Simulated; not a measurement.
Element substitutions in GaN

The reference is GaN in the wurtzite structure (space group P6_3mc, No. 186; a = 3.2184 Å, c = 5.2432 Å).

Each row replaces one element on all its sites; cell and atoms are relaxed.

All numbers come from an electronic-structure code, PBE, PAW, cutoff 420 eV, no spin-orbit coupling.

For the base:

The volume per atom is 11.76 Å³.

**Question.** The aim is a volume per atom between 13.67 Å³ and 14.55 Å³. Which of these changes reaches it?
A. N → B
B. Ga → B
C. Ga → Al

**Answer.** A, N → B. It gives 14.14 Å³; Ga → B gives 5.97 Å³; Ga → Al gives 10.65 Å³. Changes not listed may reach it too

Stability against distortions was not tested. As relaxed here, GaB is a hypothetical phase, not in the database extracts checked. All final runs are without spin polarisation. GaB (to P6_3/mmc) changed shape or symmetry markedly on relaxing and may have left the parent's structure type.
